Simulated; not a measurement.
Take CsPbBr$_{3}$ in the cubic perovskite structure (space group Pm-3m, No. 221; a = 6.0028 Å) as the base. Axes: x, y, z lie along the cube axes.

Method: PBE (PAW, no SOC).

Strains are applied to the cell and any free atomic positions relax; under biaxial strain the out-of-plane vector relaxes too.

One change was made to it. Results:

The shortest interatomic distance falls by 0.0104 bohr, from 5.672 bohr to 5.661 bohr; the hole mass changes from 0.18 mₑ (at R) to 0.17 mₑ out of plane, 0.19 mₑ in plane (at R).

**Question.** Which of these changes matches the shifts?
A) biaxial strain +1.80 %, plane normal [001], relaxed out of plane
B) biaxial strain +0.60 %, plane normal [001], relaxed out of plane
C) biaxial strain +3.00 %, plane normal [001], relaxed out of plane
D) biaxial strain +2.40 %, plane normal [001], relaxed out of plane

**Answer.** B, biaxial strain +0.60 %, plane normal [001], relaxed out of plane. For comparison, the hole mass in the other runs: biaxial strain +3.00 %, plane normal [001], relaxed out of plane gives 0.17 mₑ out of plane, 0.23 mₑ in plane (at R); biaxial strain +2.40 %, plane normal [001], relaxed out of plane gives 0.17 mₑ out of plane, 0.22 mₑ in plane (at R); biaxial strain +1.80 %, plane normal [001], relaxed out of plane gives 0.17 mₑ out of plane, 0.21 mₑ in plane (at R).

Spin-orbit coupling, missing from the scalar runs, can matter with Pb. The levels and masses belong to the bands next to the band gap. Masses are band curvatures over ±0.01 Å⁻¹ around the edge. Stability against distortions was not tested. Many cubic perovskites are stable only at high temperature; tilts and polar distortions were not tested. This is not the structure that CsPbBr3 has at room temperature and ambient pressure.
